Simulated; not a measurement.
A computed series for LiI: point defects

The reference is a 16-atom supercell of LiI in the rock salt structure (space group Fm-3m, No. 225) at its relaxed geometry.

```xyz
16
Lattice="0.0000 5.9033 5.9033 5.9033 0.0000 5.9033 5.9033 5.9033 0.0000" Properties=species:S:1:pos:R:3 pbc="T T T"
I      0.0000     0.0000     0.0000
I      2.9516     2.9516     0.0000
I      2.9516     0.0000     2.9516
I      5.9033     2.9516     2.9516
I      0.0000     2.9516     2.9516
I      2.9516     5.9033     2.9516
I      2.9516     2.9516     5.9033
I      5.9033     5.9033     5.9033
Li     2.9516     2.9516     2.9516
Li     5.9033     5.9033     2.9516
Li     5.9033     2.9516     5.9033
Li     8.8549     5.9033     5.9033
Li     2.9516     5.9033     5.9033
Li     5.9033     8.8549     5.9033
Li     5.9033     5.9033     8.8549
Li     8.8549     8.8549     8.8549
```

One neutral defect a cell, atoms relaxed at fixed cell.

Level of theory: DFT with PBEsol, PAW potentials and a 420 eV plane-wave cutoff, scalar-relativistic without spin-orbit coupling.

| case | pressure | largest displacement of a host atom from its site in the perfect cell |
|---|---|---|
| perfect supercell | 0.0 GPa | – |
| Li interstitial (started 2.31 Å from the nearest host atom), symmetric start | 1.4 GPa | 0.30 Å |
| B on a Li site, symmetric start | -0.5 GPa | 0.05 Å |
| Li on a I site (antisite) | -0.1 GPa | 0.85 Å |

The magnetic state is the one reached from the starting moments; the real material's order can differ, and small cells can't hold many antiferromagnetic ones. In so small a cell the defect repeats every few ångströms: this is an ordered compound, not a dilute defect. A case with no gap was solved on a k-mesh chosen for an insulator, which is coarse for it. Defects with a symmetric start kept the site's symmetry and may sit on a saddle; the others started slightly shaken. Seeded moments were not kept for Li interstitial (started 2.31 Å from the nearest host atom), B on a Li site and Li on a I site (antisite).
